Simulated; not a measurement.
## Alloy series in Sb2Te3

Consider Sb$_{2}$Te$_{3}$ in the Bi2Te3 type structure (space group R-3m, No. 166; a = 4.276 Å, c = 29.825 Å (hexagonal axes)).

The other end (x = 1) is Bi₂Te₃ (space group R-3m, No. 166): 33.66 Å³/atom, gap 0.26 eV.

Bi replaces a fraction x of Sb; each row is one arrangement (x, atoms in the cell, starting space group or random), fully relaxed.

Level of theory: PBE-D3(BJ), spin-orbit coupling left out.

```json
[
 {"Bi fraction x": "0", "volume per atom (Å³/atom)": "31.486"},
 {"Bi fraction x": "0.25 (Cm, 10 atoms)", "volume per atom (Å³/atom)": "32.035"},
 {"Bi fraction x": "0.5 (R3m, 5 atoms)", "volume per atom (Å³/atom)": "32.562"},
 {"Bi fraction x": "0.5 (R-3m, 10 atoms)", "volume per atom (Å³/atom)": "32.566"},
 {"Bi fraction x": "0.75 (R3m, 10 atoms)", "volume per atom (Å³/atom)": "?"},
 {"Bi fraction x": "1", "volume per atom (Å³/atom)": "33.655"}
]
```

Fit V(x) = (1 − x) V(0) + x V(1) − b x(1 − x) with the ends held (b = 0 is Vegard's rule) to the rows shown and predict the withheld row.

Least squares on the printed values gives b = 0.01 Å³/atom, against 33.113 Å³/atom from the straight line alone (largest residual 0.009 Å³/atom); this predicts 33.110 Å³/atom, and the run gives 33.106 Å³/atom, 0.004 lower.

These are small ordered cells, not random alloys; other orderings at the same x differ. With Bi, Sb and Te present, leaving out spin-orbit coupling can change the band edges. Stability against distortions was not tested. All final runs are without spin polarisation. A zero or small gap of BiSb3Te6, Sb2Te3, Bi2Te3 and BiSbTe3 can be the functional's error rather than a property of the material.
